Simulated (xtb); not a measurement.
xtb 6.7.1, GFN1-xTB: Co(NMe2)(hfac)(OH2)2, charge 0, multiplicity 4, 30 atoms. The geometry is a generated start, not checked to be a minimum at this level.

```
Property                                                                                                        Value
------------------------  -------------------------------------------------------------------------------------------
method                                                                                                       GFN1-xTB
--acc                                                                                                     1 (default)
--etemp (K)                                                                                             300 (default)
detailed input (--input)  none: ANC optimiser, Lindh (1995) Hessian, microcycle=20, maxdispl=1.0, hlow=0.01 (default)
basis functions                                                                                                   104
valence electrons                                                                                                 119
```

```xyz
30

Co     0.2179     0.5219     0.5199
N      1.3604     1.9571     0.4222
C      1.5601     2.9407     1.4499
C      2.3059     2.1041    -0.6492
H      2.5528     2.8333     1.9075
H      1.5043     3.9533     1.0258
H      0.8034     2.8431     2.2255
H      2.2346     3.1087    -1.0891
H      3.3338     1.9766    -0.2846
H      2.1136     1.3651    -1.4225
F     -1.3641    -3.0651     2.5759
C     -0.9867    -3.4825     1.3559
F     -2.0528    -4.0945     0.8154
F     -0.0619    -4.4391     1.5464
C     -0.4570    -2.3181     0.5126
C     -0.6209    -2.3933    -0.8650
C     -0.2893    -1.2841    -1.6474
C     -0.8853    -1.1973    -3.0576
F     -1.3007     0.0643    -3.3027
F     -0.0044    -1.5018    -4.0224
F     -1.9508    -1.9869    -3.2498
O      0.3888    -0.2743    -1.3047
O     -0.0025    -1.3397     1.1769
H     -1.1266    -3.2353    -1.3041
O     -1.6962     1.4348    -0.3097
H     -1.5861     1.4418    -1.2682
H     -1.7841     2.3473    -0.0208
O     -0.6286     0.9137     2.5996
H     -0.0785     0.3051     3.1074
H     -1.4990     0.5012     2.5567
```

Charge 0 and multiplicity 4 are set for this test and not shown to be the ground state. GFN-xTB has no spin term: --uhf 3 sets the occupations alone.

The structure is relaxed from this start with --opt LEVEL for the levels crude, sloppy, loose, lax, normal, tight, vtight, extreme, once each. Up to the end of the extreme run atoms move by at most 1.6 Å along an axis.

Task: What is the loosest level that ends within 1 meV of the extreme run, and how many cycles does it take?

Result: tight: 83 cycles against 105, ending 0.15 meV above.

| level | cycles | energy above the extreme run (meV) | gradient norm (eV/Å) |
|---|---|---|---|
| crude | 4 | 96 | 0.38 |
| sloppy | 11 | 76 | 0.26 |
| loose | 22 | 58 | 0.12 |
| lax | 24 | 57 | 0.11 |
| normal | 65 | 1.8 | 0.046 |
| tight | 83 | 0.15 | 0.0095 |
| vtight | 96 | 0.022 | 0.0035 |
| extreme | 105 | — | 0.0020 |
